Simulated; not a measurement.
The slab is Si(100) 2x1 dimer surface, one row of 4 dimers, 5 layers, bottom layer H-capped and fixed, every top atom capped by H; cell 7.7 x 15.3 Å; two neighbouring H replaced by NH2; about 5 Å thick over the host's atoms, 24 atoms held; the lower dihydride is canted and the layers over it are shifted sideways by a few tenths of an Å, alike in all states. Computed with PBE-D3(BJ) (plane waves to 420 eV, PAW). k mesh 2 x 1 x 1. The slab states were run without spin polarisation. Slab thickness, cell and mesh are as stated and are not converged limits. Electronic energies at 0 K: ends relaxed, saddle points by climbing-image NEB or a search from the band's top, no zero-point energy. The saddle order is not shown. The ends were relaxed from one prepared geometry each.

Elementary step: NH3 attacks the fragment of TMA (twice exchanged) and alkane forms, starting from the surface left by an earlier step (the surface fragment of TMA exchanges a second ligand with a neighbouring N-H group), after CH4 has left. The two N atoms sit on the two ends of one dimer, but Al joins one of them to the periodic image of the other, across the trench between dimer rows. In this cell, one row wide, that makes an endless chain across the rows.

Start:

| atom | x (Å) | y (Å) | z (Å) |
|---|---|---|---|
| N(62) | 5.023 | 8.255 | 9.228 |
| H(64) | 4.563 | 7.628 | 9.895 |
| N(65) | 8.395 | 8.254 | 9.229 |
| H(67) | 8.858 | 7.632 | 9.898 |
| Al(a0) | 6.709 | 8.629 | 9.940 |
| C(a5) | 6.710 | 8.145 | 11.856 |
| H(a6) | 5.822 | 8.521 | 12.387 |
| H(a7) | 6.716 | 7.053 | 12.001 |
| H(a8) | 7.593 | 8.531 | 12.389 |
| N(c0) | 6.713 | 10.648 | 9.872 |
| H(c1) | 6.721 | 11.013 | 10.828 |
| H(c2) | 7.541 | 11.045 | 9.405 |
| H(c3) | 5.881 | 11.048 | 9.416 |

End:

```csv
atom,x (Å),y (Å),z (Å)
N(62),5.069,8.151,9.174
H(64),4.932,7.244,9.626
N(65),8.333,8.132,9.165
H(67),8.438,7.204,9.580
Al(a0),6.706,8.927,9.353
C(a5),6.744,7.790,12.369
H(a6),6.725,7.659,13.456
H(a7),6.117,7.016,11.908
H(a8),7.779,7.700,12.017
N(c0),6.712,10.667,9.650
H(c1),6.352,8.788,12.130
H(c2),7.547,11.241,9.688
H(c3),5.880,11.248,9.671
```

Question: Give the geometry at the top of the path.

Answer: 
```csv
atom,x (Å),y (Å),z (Å)
N(62),5.04,8.19,9.20
H(64),4.73,7.41,9.78
N(65),8.38,8.19,9.20
H(67),8.68,7.39,9.77
Al(a0),6.71,8.81,9.64
C(a5),6.71,8.77,11.81
H(a6),5.81,8.97,12.41
H(a7),6.71,7.67,11.65
H(a8),7.61,8.97,12.40
N(c0),6.71,10.68,9.84
H(c1),6.71,9.95,11.01
H(c2),7.55,11.24,9.67
H(c3),5.88,11.24,9.67
```
It lies 1.35 eV over the start.

Here TMA is trimethylaluminium monomer, Al(CH3)3.
